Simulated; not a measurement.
**TiB2: point defects**

Start from a 12-atom supercell of TiB2 (space group P6/mmm, No. 191) at its relaxed geometry.

```xyz
12
Lattice="6.0637 0.0000 0.0000 -3.0318 5.2513 0.0000 3.0318 5.2513 3.2243" Properties=species:S:1:pos:R:3 pbc="T T T"
Ti     0.0000     0.0000     0.0000
Ti    -1.5159     2.6256     0.0000
Ti     3.0318     0.0000     0.0000
Ti     1.5159     2.6256     0.0000
B      3.0318     7.0017     1.6121
B      4.5478     4.3761     1.6121
B      0.0000     7.0017     1.6121
B      1.5159     4.3761     1.6121
B      4.5478     6.1265     1.6121
B      6.0637     3.5009     1.6121
B      1.5159     6.1265     1.6121
B      3.0318     3.5009     1.6121
```

One neutral defect a cell, atoms relaxed at fixed cell.

All numbers come from DFT with PBE, PAW potentials and a 420 eV plane-wave cutoff, spin-orbit coupling left out, earlier PAW set.

| case | largest displacement of a host atom from its site in the perfect cell | pressure |
|---|---|---|
| perfect supercell | – | 0.0 GPa |
| C on a B site, symmetric start (arrangement B) | 0.03 Å | -5.2 GPa |
| C on a B site (arrangement A) | 0.03 Å | -5.2 GPa |
| Ga on a B site | 0.16 Å | 29.1 GPa |

In so small a cell the defect repeats every few ångströms: this is an ordered compound, not a dilute defect. Defects with a symmetric start kept the site's symmetry and may sit on a saddle; the others started slightly shaken. The final runs are not spin-polarised.
